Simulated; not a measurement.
The parent structure is ZnCu in the CsCl type structure (space group Pm-3m, No. 221; relaxed with 0.1 eV smearing).

```xyz
2
Lattice="2.9085 0.0000 0.0000 0.0000 2.9085 0.0000 0.0000 0.0000 2.9085" Properties=species:S:1:pos:R:3 pbc="T T T"
Zn     1.4542     1.4542     1.4542
Cu     0.0000     0.0000     0.0000
```

Cartesian axes are those of the cell as printed.

Method: PBEsol, no spin-orbit coupling.

The change: the cell is stretched by 1.50 % along z with no lateral relaxation, atoms relaxed at fixed cell.

Task: Predict the stress tensor and what it implies for the stiffness.

Result: Stress of the strained cell less that of the base (GPa, compression positive):
```
   -2.0     0.0     0.0
    0.0    -2.0     0.0
    0.0     0.0    -1.9
```

Then −Δσ_ii/ε with ε = 0.0150 gives secant stiffness values (nonlinear terms included at this strain): C33 ≈ 129 GPa, C13 ≈ 132 GPa and C23 ≈ 132 GPa.

An off-diagonal value above the diagonal one breaks a Born criterion: the base is elastically unstable at this level, or the strain is beyond its stable range.

No phonon test of stability was made. All final runs are without spin polarisation.
